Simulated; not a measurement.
A computed series for HgF2: response to strain

Base system: HgF₂ in the fluorite structure (space group Fm-3m, No. 225; a = 5.539 Å). Axes: x, y, z lie along the cube axes.

Strains are applied to the cell and any free atomic positions relax.

Computed with PBEsol/PAW, scalar-relativistic without spin-orbit coupling.

Candidates:
(a) uniaxial strain ε_zz = +1.50 %
(b) uniaxial strain ε_zz = +3.00 %
(c) uniaxial strain ε_zz = −1.00 %
(d) uniaxial strain ε_zz = +2.00 %

Notes on the quantities. energy relative to the base: free energy F.

Task: Order them by energy relative to the base, lowest first.

Result: (c) uniaxial strain ε_zz = −1.00 % (+0.7 meV/atom), (a) uniaxial strain ε_zz = +1.50 % (+1.5 meV/atom), (d) uniaxial strain ε_zz = +2.00 % (+2.6 meV/atom), (b) uniaxial strain ε_zz = +3.00 % (+5.8 meV/atom)

Stability against distortions was not tested.
